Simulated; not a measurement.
## Al2Au: element substitutions

Base system: Al2Au (space group Fm-3m, No. 225; a = 6.060 Å).

Each row replaces one element on all its sites; cell and atoms are relaxed.

Levels (PAW): PBE (420 eV, scalar-relativistic without spin-orbit coupling); PBEsol (420 eV, no spin-orbit coupling).

The base cell above is that of PBE; each level relaxes its own structures.

```csv
case,"lattice parameter a, PBE","lattice parameter a, PBEsol"
Al → Si,6.066 Å,?
Au → Pt,5.946 Å,?
Au → Tl,6.694 Å,6.582 Å
```

Task: Some entries are withheld; estimate them.

Result: 
- Al → Si, lattice parameter a, PBEsol: 5.996 Å
- Au → Pt, lattice parameter a, PBEsol: 5.896 Å

PBE lies above PBEsol in every row, by 0.050 Å to 0.112 Å. They put the cases in the same order.

Stability against distortions was not tested. As relaxed here, AuSi2 and Al2Tl are hypothetical phases, not in the database extracts checked. The final runs are not spin-polarised. An odd electron count without spin: AuSi2, Al2Au and Al2Tl.
